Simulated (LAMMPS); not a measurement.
Uniaxial tests with the axis varied; first case: a wire of Si (diamond structure), 30 Å across along [-1-12] of the conventional cell, 3248 atoms, pulled at 1e+09 /s and 300 K to an engineering strain of 0.35.

Model: classical MD, pair style tersoff, file SiC_Erhart-Albe.tersoff; code LAMMPS.

| axis | first peak stress | Young's modulus | strain there |
|---|---|---|---|
| -1-12 | 21 GPa | 130 GPa | 0.25 |
| 001 | 18 GPa | 110 GPa | 0.22 |
| 110 | 20 GPa | 140 GPa | 0.31 |
| 111 | 28 GPa | 140 GPa | 0.24 |

Caution: the potential's cutoff function between first and second neighbours stiffens stretched bonds, which raises strength and failure strain.
